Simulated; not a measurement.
## Defect calculation: Li interstitial in wurtzite GaN

All values below come from PBE, PAW (plane waves to 420 eV). A 3×2×2 supercell of 96 sites was used; the energies come from a 2×2×2 shifted sampling of its zone. Site at the start: void with 1N nearest, no. 2. Energies of charged states are corrected for periodic images (point charge plus alignment at distant sites). Dielectric constants: PBE linear response of the host. Host gap at this level: 1.71 eV. Finite-size and sampling errors can reach tenths of an eV here. Levels are measured in PBE's own, too narrow, gap. Spin–orbit coupling is left out. Each state is the lowest found from its start.

Formation energies E_f are given with the Fermi level at the valence-band maximum. Chemical conditions: Ga-rich (Δμ(Li) = -0.65 eV, bounded by LiGa (Fd-3m); only phases computed here count, gases as isolated molecules at 0 K); N-rich (Δμ(Li) = -0.012 eV, bounded by Li2Ga (Cmcm); only phases computed here count, gases as isolated molecules at 0 K). Reference phases: Li: bcc Li. Lithium nitrides such as Li3N aren't among the competing phases. Under N-rich conditions they would hold Δμ(Li) well below the value given, so the N-rich E_f is too low and its fall from the Ga-rich value isn't to be trusted.

The name describes the start; the neighbours show where the added atom ended.

| charge | moment (μB) | largest move off a lattice site (Å) | neighbours of the added atom at the end (Å) | image correction with alignment (eV) | E_f, Ga-rich (eV) | E_f, N-rich (eV) |
|---|---|---|---|---|---|---|
| +1 | not spin-polarised | 0.12 | N 1.96, N 1.96, N 1.96 | 0.23 | -0.01 | -0.65 |
| 0* | quenched | 0.12 | N 1.96, N 1.96, N 1.96 | – | – | – |

* At this level the carrier isn't localised at the defect: at charge 0 electrons occupy the conduction band. Such a state is shallow or no state of the defect, and this cell gives it no level.

Starting moments that weren't kept: charge 0 began with 1 μB and ended with 0.0.

No other site or start that was run ended lower by more than 0.1 eV.

Flagged in the runs: a host whose relaxation on this sampling wasn't shown to rest.
